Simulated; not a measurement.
Given:

Host crystal: rutile TiO2, with a band gap (PBE, scalar-relativistic without spin-orbit coupling).

End structure of H on the 1x1 (110) surface of rutile TiO2 (cut with top plane O), one in a 1x1 cell, started at the site 'top O':

```
CELL_PARAMETERS angstrom
      2.96382     0.00000     0.00000
      0.00000     6.56689     0.00000
      0.00000     0.00000    31.50000
ATOMIC_POSITIONS crystal
  O  0.00000 0.00000 0.29869
  O  0.50000 0.68846 0.33664
  O  0.50000 0.31154 0.33664
  Ti 0.00000 0.50000 0.34831
  Ti 0.50000 0.00000 0.33246
  O  0.00000 0.00000 0.38055
  O  0.00000 0.50000 0.40535
  O  0.50000 0.19592 0.44574
  O  0.50000 0.80408 0.44574
  Ti 0.00000 0.00000 0.43812
  Ti 0.50000 0.50000 0.45163
  O  0.00000 0.50000 0.48751
  O  0.00000 0.00000 0.51173
  O  0.50000 0.69556 0.55344
  O  0.50000 0.30444 0.55344
  Ti 0.00000 0.50000 0.55712
  Ti 0.50000 0.00000 0.54745
  O  0.00000 0.00000 0.59409
  O  0.00000 0.50000 0.61948
  O  0.50000 0.19122 0.66342
  O  0.50000 0.80878 0.66342
  Ti 0.00000 0.00000 0.65071
  Ti 0.50000 0.50000 0.66097
  O  0.00000 0.50000 0.70474
  H  0.00000 0.50000 0.73536
```

Slab: 25 atoms, 12.7 Å thick at the start under the adsorbate; k 8x3x1, smearing 0.01 eV, dipole-corrected; 12 atoms held, the rest relaxed; held to the start's symmetry, so lower structures may exist; spin-polarised, ending with about 0.7 μB a cell, a value that depends on the mesh; orders that need a larger cell were not tried, no spin-orbit, no U, no dispersion correction. The slab shows no gap over 0.04 eV on its mesh. At the end it is bonded to O. In PBE it is, or lies within 0.03 eV of, the lowest of the starts that converged.

A negative adsorption energy means that the adsorbate is more stable on the surface than in its reference.

Q: Predict the work function of the top face from PBE.

A: 2.12 eV

Q: What adsorption energy against ½ H2(g) does PBE give?

A: 0.29 eV

Q: Give the change of the step from the bottom to the top vacuum level, against the clean slab at the level PBE.

A: -3.13 eV
